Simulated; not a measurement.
A structure of (SrTiO3)4/(SrHfO3)4 cubic perovskite (001) superlattice on SrHfO3 +3.0% (SrHfO3 held in this type, which need not be the stable form; untilted and non-polar, as the cell's symmetry holds it, where a distortion can lie lower) off equilibrium:

```xyz
40
Lattice="4.2749 0.0000 0.0000 0.0000 4.2749 0.0000 0.0000 0.0000 31.1423" Properties=species:S:1:pos:R:3 pbc="T T T"
Sr     0.0000     0.0000     0.0000
O      2.1374     2.1374     0.0000
Ti     2.1374     2.1374     1.8612
O      2.1374     0.0000     1.8612
O      0.0000     2.1374     1.8612
Sr     0.0000     0.0000     3.7224
O      2.1374     2.1374     3.7224
Ti     2.1374     2.1374     5.5835
O      2.1374     0.0000     5.5835
O      0.0000     2.1374     5.5835
Sr     0.0000     0.0000     7.4447
O      2.1374     2.1374     7.4447
Ti     2.1374     2.1374     9.3059
O      2.1374     0.0000     9.3059
O      0.0000     2.1374     9.3059
Sr     0.0000     0.0000    11.1671
O      2.1374     2.1374    11.1671
Ti     2.1374     2.1374    13.0283
O      2.1374     0.0000    13.0283
O      0.0000     2.1374    13.0283
Sr     0.0000     0.0000    14.8895
O      2.1374     2.1374    14.8895
Hf     2.1374     2.1374    16.9211
O      2.1374     0.0000    16.9211
O      0.0000     2.1374    16.9211
Sr     0.0000     0.0000    18.9527
O      2.1374     2.1374    18.9527
Hf     2.1374     2.1374    20.9843
O      2.1374     0.0000    20.9843
O      0.0000     2.1374    20.9843
Sr     0.0000     0.0000    23.0159
O      2.1374     2.1374    23.0159
Hf     2.1374     2.1374    25.0475
O      2.1374     0.0000    25.0475
O      0.0000     2.1374    25.0475
Sr     0.0000     0.0000    27.0791
O      2.1374     2.1374    27.0791
Hf     2.1374     2.1374    29.1107
O      2.1374     0.0000    29.1107
O      0.0000     2.1374    29.1107
```

These are PBE (plane waves to 420 eV, PAW) values and carry that method's errors. Scalar-relativistic, without spin–orbit coupling; the runs are not spin-polarised. Its k-point mesh 6×6×1, Fermi–Dirac width 0.01 eV.

Problem. What forces act on the atoms (eV/Å, in the order given), and what is the pressure?

Solution. 
```json
[
 {"atom": "Sr1", "Fx": "0.000", "Fy": "0.000", "Fz": "0.211"},
 {"atom": "O2", "Fx": "0.000", "Fy": "0.000", "Fz": "-0.038"},
 {"atom": "Ti3", "Fx": "0.000", "Fy": "0.000", "Fz": "-0.279"},
 {"atom": "O4", "Fx": "0.000", "Fy": "0.000", "Fz": "-0.034"},
 {"atom": "O5", "Fx": "0.000", "Fy": "0.000", "Fz": "-0.034"},
 {"atom": "Sr6", "Fx": "0.000", "Fy": "0.000", "Fz": "0.028"},
 {"atom": "O7", "Fx": "0.000", "Fy": "0.000", "Fz": "0.036"},
 {"atom": "Ti8", "Fx": "0.000", "Fy": "0.000", "Fz": "-0.001"},
 {"atom": "O9", "Fx": "0.000", "Fy": "0.000", "Fz": "-0.001"},
 {"atom": "O10", "Fx": "0.000", "Fy": "0.000", "Fz": "-0.001"},
 {"atom": "Sr11", "Fx": "0.000", "Fy": "0.000", "Fz": "0.000"},
 {"atom": "O12", "Fx": "0.000", "Fy": "0.000", "Fz": "0.000"},
 {"atom": "Ti13", "Fx": "0.000", "Fy": "0.000", "Fz": "0.001"},
 {"atom": "O14", "Fx": "0.000", "Fy": "0.000", "Fz": "0.001"},
 {"atom": "O15", "Fx": "0.000", "Fy": "0.000", "Fz": "0.001"},
 {"atom": "Sr16", "Fx": "0.000", "Fy": "0.000", "Fz": "-0.028"},
 {"atom": "O17", "Fx": "0.000", "Fy": "0.000", "Fz": "-0.036"},
 {"atom": "Ti18", "Fx": "0.000", "Fy": "0.000", "Fz": "0.279"},
 {"atom": "O19", "Fx": "0.000", "Fy": "0.000", "Fz": "0.034"},
 {"atom": "O20", "Fx": "0.000", "Fy": "0.000", "Fz": "0.034"},
 {"atom": "Sr21", "Fx": "0.000", "Fy": "0.000", "Fz": "-0.211"},
 {"atom": "O22", "Fx": "0.000", "Fy": "0.000", "Fz": "0.038"},
 {"atom": "Hf23", "Fx": "0.000", "Fy": "0.000", "Fz": "0.227"},
 {"atom": "O24", "Fx": "0.000", "Fy": "0.000", "Fz": "0.023"},
 {"atom": "O25", "Fx": "0.000", "Fy": "0.000", "Fz": "0.023"},
 {"atom": "Sr26", "Fx": "0.000", "Fy": "0.000", "Fz": "-0.025"},
 {"atom": "O27", "Fx": "0.000", "Fy": "0.000", "Fz": "-0.047"},
 {"atom": "Hf28", "Fx": "0.000", "Fy": "0.000", "Fz": "0.003"},
 {"atom": "O29", "Fx": "0.000", "Fy": "0.000", "Fz": "0.001"},
 {"atom": "O30", "Fx": "0.000", "Fy": "0.000", "Fz": "0.001"},
 {"atom": "Sr31", "Fx": "0.000", "Fy": "0.000", "Fz": "0.000"},
 {"atom": "O32", "Fx": "0.000", "Fy": "0.000", "Fz": "0.000"},
 {"atom": "Hf33", "Fx": "0.000", "Fy": "0.000", "Fz": "-0.003"},
 {"atom": "O34", "Fx": "0.000", "Fy": "0.000", "Fz": "-0.001"},
 {"atom": "O35", "Fx": "0.000", "Fy": "0.000", "Fz": "-0.001"},
 {"atom": "Sr36", "Fx": "0.000", "Fy": "0.000", "Fz": "0.025"},
 {"atom": "O37", "Fx": "0.000", "Fy": "0.000", "Fz": "0.047"},
 {"atom": "Hf38", "Fx": "0.000", "Fy": "0.000", "Fz": "-0.227"},
 {"atom": "O39", "Fx": "0.000", "Fy": "0.000", "Fz": "-0.023"},
 {"atom": "O40", "Fx": "0.000", "Fy": "0.000", "Fz": "-0.023"}
]
```

Pressure: -7.66 GPa.
